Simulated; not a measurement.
ZnInGaO4: pressure series

The reference is ZnInGaO$_{4}$ (space group R3m, No. 160; a = 3.315 Å, c = 25.754 Å (hexagonal axes)). This is an ordered model cell with Ga and Zn in separate layers; in the real crystal they share the same sites at random.

Cell and atoms are relaxed at each pressure.

Calculations: PBEsol/PAW, no spin-orbit coupling, earlier PAW set.

| pressure (GPa) | band gap (eV) |
|---|---|
| 0 | 1.17 |
| 0.9 | ? |
| 2.1 | 1.22 |
| 4.5 | 1.27 |
| 9 | 1.36 |
| 15 | 1.45 |

Q: Fit E_g = E₀ + αP + βP² to the rows shown and predict the withheld row.

A: Least squares on the printed values gives E₀ = 1.17 eV, α = 24.4 meV/GPa, β = -0.38 meV/GPa² (largest residual 0.00 eV); this predicts 1.19 eV, and the run gives 1.19 eV, in agreement.

Load acts through the strain it causes; cell and atoms are relaxed under it. Stability against distortions was not tested. No other phases were tried under pressure.
